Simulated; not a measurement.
Consider a 16-atom cell of (Ga,Si)(P,Si) started in the zinc blende structure, site fractions Ga 0.250, Si 0.750, P 0.250, Si 0.750, short-range order -0.11 among the nearest mixed sites (0 is random, a negative value favours unlike neighbours), space group P1 at the end. Its start:

```
CELL_PARAMETERS angstrom
      0.00966     5.49690     5.49936
      5.49715     0.01022     5.49879
      5.50192     5.50110     0.00545
ATOMIC_POSITIONS crystal
  Si 0.00169 0.99759 0.00077
  Si 0.00031 0.00067 0.50029
  Ga 0.99791 0.49802 0.99658
  Si 0.00242 0.50068 0.49772
  Ga 0.50092 0.00052 0.99927
  Si 0.49852 0.00115 0.50010
  Si 0.49947 0.50086 0.99952
  Si 0.50013 0.49999 0.50045
  Si 0.11825 0.11696 0.13302
  P  0.12637 0.12385 0.62373
  P  0.13065 0.63089 0.13001
  Si 0.12975 0.62896 0.61507
  Si 0.62646 0.12828 0.12857
  Si 0.62789 0.12846 0.61621
  Si 0.61590 0.61721 0.13365
  Si 0.62337 0.62592 0.62503
```

The mixing enthalpy is taken against the end members in the zinc blende type, relaxed in the same cell and mesh.

Calculation: PBE (plane waves to 420 eV, PAW). Spin–orbit coupling is left out; PBE gaps are too small against experiment. Its k-point mesh 4×4×4, Fermi–Dirac width 0.01 eV.

```json
[
 {"end member": "GaP", "weight": "0.250", "volume per atom (Å³)": "20.88", "PBE gap (eV)": "1.57"},
 {"end member": "Si", "weight": "0.750", "volume per atom (Å³)": "20.46", "PBE gap (eV)": "0.61"}
]
```

### Question
Predict the alloy's volume, bond lengths, mixing enthalpy and gap.

### Answer
volume per atom: 20.60 Å³
Si–Si bonds (within 1.22 times the sum of covalent radii): 2.363 Å on average, from 2.316 to 2.416 (17)
P–Si bonds (within 1.22 times the sum of covalent radii): 2.403 Å on average, from 2.365 to 2.462 (7)
Ga–Si bonds (within 1.22 times the sum of covalent radii): 2.367 Å on average, from 2.353 to 2.386 (7)
Ga–P bonds (within 1.22 times the sum of covalent radii): 2.436 Å on average, from 2.436 to 2.436 (1)
mixing enthalpy per site of the first mixed sublattice: 275 meV
departure of the mean lattice parameter from Vegard's line: under 0.15 %, inside the noise of the relaxations
PBE gap over the mesh and listed points off it: closed or nearly so
